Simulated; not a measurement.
# The (321) surface of beta tin in its 1x1 cell, outermost plane spacing 0.37 Å in the ideal cut (one of several cuts of this face)

These are r2SCAN, at the PBE geometry (plane waves to 500 eV, PAW) values and carry that method's errors.

Set-up: 16 atoms, 10.6 Å thick at the start; mesh 9x5x1; 0.1 eV smearing; dipole correction on; single point; on the structure that PBE left under its start's symmetry; no spin, no spin-orbit, no U.

```yaml
surface energy (mean of both faces): 0.48 J/m^2
work_function_of_the_top_face: 4.39 eV
cost: around 9 core-minutes (rough)
```
